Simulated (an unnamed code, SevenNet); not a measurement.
**How well does each level of theory give the lattice constant a of AlB2-type AlB2?**

Reference value: 3.006 Å (measured, 300 K, no zero-point or thermal correction, Al-deficient sample, Al0.89B2; as tabulated in Loa et al. (2002), arXiv:cond-mat/0206051).

```
level (code)           value (Å)  difference (%)
---------------------  ---------  --------------
SevenNet-0                 3.013           +0.23
PBE (unnamed code)               3.007           +0.03
r²SCAN (unnamed code)            2.993           -0.43
PBE0 (unnamed code)              2.992           -0.47
Hartree–Fock (unnamed code)      3.016           +0.33
```

The reference is not for a static lattice or low temperature, so close values are not ranked against it.

The measured value isn't corrected to a static lattice, so vibrations enter the comparison.  Cutoffs and k meshes differ between the levels. The unnamed code's density-functional and Hartree–Fock values are scalar-relativistic unless marked +SOC, with PAW data made under PBE.

Machine-learned potentials (SevenNet-0) are trained on DFT data: a solid inside that data is no test of them.

Differences are worked out from the printed values.

The unnamed code is a first-principles code.
